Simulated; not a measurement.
Hypothetical I-43d Si3P4: pressure series

Consider Si3P4 (space group I-43d, No. 220; a = 8.083 Å; a hypothetical phase, not in the database extracts checked).

Cell and atoms are relaxed at each pressure.

All numbers come from PBE (plane waves to 420 eV, PAW, no spin-orbit coupling).

```csv
P (GPa),V (Å³/atom)
-1.99,19.486
-0.98,19.167
0.30,18.771
0.70,18.651
1.50,18.414
3.01,17.982
4.99,17.456
7.50,16.853
9.99,16.175
```

Q: Fit a third-order Birch–Murnaghan equation of state.

A: Least squares on P(V) = (3B₀/2)[(V₀/V)^(7/3) − (V₀/V)^(5/3)]·[1 + (3/4)(B₀′ − 4)((V₀/V)^(2/3) − 1)] gives V₀ = 18.86 Å³/atom, B₀ = 63 GPa and B₀′ = 1.1. The fit is only an average description: the cell stiffens up to 7.50 GPa, then shrinks more in the last step than in the one before. A smooth equation of state misses this softening, and the last point pulls B₀′ down.

Load acts through the strain it causes; cell and atoms are relaxed under it. Stability against distortions was not tested. No other phases were tried under pressure. The final runs are not spin-polarised.

The program is a quantum-chemistry and plane-wave code.
